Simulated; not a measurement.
Start of a relaxation of (GaSb)5/(InAs)13 zinc blende (111) superlattice on GaSb:

```xyz
36
Lattice="4.3949 0.0000 0.0000 -2.1974 3.8061 0.0000 0.0000 0.0000 64.1800" Properties=species:S:1:pos:R:3 pbc="T T T"
Ga     0.0000     0.0000     0.0000
Sb     0.0000     0.0000     2.6901
Ga     0.0000     2.5374     3.5868
Sb     0.0000     2.5374     6.2769
Ga     2.1974     1.2687     7.1736
Sb     2.1974     1.2687     9.8637
Ga     0.0000     0.0000    10.7604
Sb     0.0000     0.0000    13.4505
Ga     0.0000     2.5374    14.3472
Sb     0.0000     2.5374    17.0373
In     2.1974     1.2687    17.9303
As     2.1974     1.2687    20.5983
In     0.0000     0.0000    21.4877
As     0.0000     0.0000    24.1557
In     0.0000     2.5374    25.0451
As     0.0000     2.5374    27.7131
In     2.1974     1.2687    28.6024
As     2.1974     1.2687    31.2705
In     0.0000     0.0000    32.1598
As     0.0000     0.0000    34.8279
In     0.0000     2.5374    35.7172
As     0.0000     2.5374    38.3852
In     2.1974     1.2687    39.2746
As     2.1974     1.2687    41.9426
In     0.0000     0.0000    42.8320
As     0.0000     0.0000    45.5000
In     0.0000     2.5374    46.3894
As     0.0000     2.5374    49.0574
In     2.1974     1.2687    49.9467
As     2.1974     1.2687    52.6148
In     0.0000     0.0000    53.5041
As     0.0000     0.0000    56.1722
In     0.0000     2.5374    57.0615
As     0.0000     2.5374    59.7296
In     2.1974     1.2687    60.6189
As     2.1974     1.2687    63.2869
```

All values below come from PBE (plane waves to 420 eV, PAW). No spin–orbit coupling. Its k-point mesh 9×9×1, Fermi–Dirac width 0.01 eV.

Held fixed: cell quantities a, b, angles; free forces relaxed under 0.02 eV/Å.

Problem. What does it relax into, and how much energy is released?

Solution. The energy falls by 0.201 eV, and the end has space group P3m1, which the start had and the run cannot lower.

```xyz
36
Lattice="4.3949 0.0000 0.0000 -2.1974 3.8061 0.0000 0.0000 0.0000 64.3111" Properties=species:S:1:pos:R:3 pbc="T T T"
Ga     0.0000     0.0000    -0.1320
Sb     0.0000     0.0000     2.5750
Ga     0.0000     2.5374     3.4597
Sb     0.0000     2.5374     6.1543
Ga     2.1974     1.2687     7.0450
Sb     2.1974     1.2687     9.7388
Ga     0.0000     0.0000    10.6341
Sb     0.0000     0.0000    13.3270
Ga     0.0000     2.5374    14.2240
Sb     0.0000     2.5374    16.9035
In     2.1974     1.2687    18.0494
As     2.1974     1.2687    20.7119
In     0.0000     0.0000    21.5999
As     0.0000     0.0000    24.2746
In     0.0000     2.5374    25.1620
As     0.0000     2.5374    27.8366
In     2.1974     1.2687    28.7213
As     2.1974     1.2687    31.3971
In     0.0000     0.0000    32.2814
As     0.0000     0.0000    34.9582
In     0.0000     2.5374    35.8422
As     0.0000     2.5374    38.5199
In     2.1974     1.2687    39.4038
As     2.1974     1.2687    42.0822
In     0.0000     0.0000    42.9660
As     0.0000     0.0000    45.6451
In     0.0000     2.5374    46.5286
As     0.0000     2.5374    49.2082
In     2.1974     1.2687    50.0914
As     2.1974     1.2687    52.7716
In     0.0000     0.0000    53.6543
As     0.0000     0.0000    56.3350
In     0.0000     2.5374    57.2170
As     0.0000     2.5374    59.8978
In     2.1974     1.2687    60.7809
As     2.1974     1.2687    63.4758
```
